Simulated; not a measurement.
**Ce: pressure series**

Take Ce in the fcc (Cu type) structure (space group Fm-3m, No. 225; a = 4.664 Å) as the base.

Cell and atoms are relaxed at each pressure. All runs are non-magnetic and follow the dense, collapsed state akin to α-Ce. Ce at ambient conditions is γ-Ce, also fcc but with local 4f moments and a clearly larger cell, so the γ–α volume collapse under pressure does not appear in this series.

Computed with DFT with r2SCAN, PAW potentials and a 500 eV plane-wave cutoff, scalar-relativistic without spin-orbit coupling.

Notes on the quantities. enthalpy: H = E + PV relative to the base's energy.

| variant | enthalpy | shortest interatomic distance | density |
|---|---|---|---|
| base | – | 3.298 Å | 9.17 g/cm³ |
| pressure −2 GPa | -0.32 eV/atom | 3.355 Å | 8.72 g/cm³ |
| pressure −1 GPa | -0.16 eV/atom | 3.324 Å | 8.96 g/cm³ |
| pressure 0.3 GPa | +0.05 eV/atom | 3.291 Å | ? |
| pressure 0.7 GPa | +0.11 eV/atom | 3.281 Å | 9.32 g/cm³ |
| pressure 1.5 GPa | +0.23 eV/atom | 3.263 Å | 9.47 g/cm³ |
| pressure 3 GPa | +0.46 eV/atom | ? | 9.73 g/cm³ |
| pressure 5 GPa | +0.75 eV/atom | 3.199 Å | ? |
| pressure 7.5 GPa | +1.11 eV/atom | 3.161 Å | 10.41 g/cm³ |
| pressure 10 GPa | +1.45 eV/atom | 3.129 Å | 10.74 g/cm³ |

### Question
Fill in the withheld entries from the trend.

### Answer

- pressure 0.3 GPa, density: 9.23 g/cm³
- pressure 3 GPa, shortest interatomic distance: 3.234 Å
- pressure 5 GPa, density: 10.05 g/cm³

Open 4f shells without U are poorly described, and the f state was not checked. Load acts through the strain it causes; cell and atoms are relaxed under it. Whether these cells are dynamically stable was not tested. Competing high-pressure phases were not computed. Seeded moments were not kept for the base. All final runs are without spin polarisation.
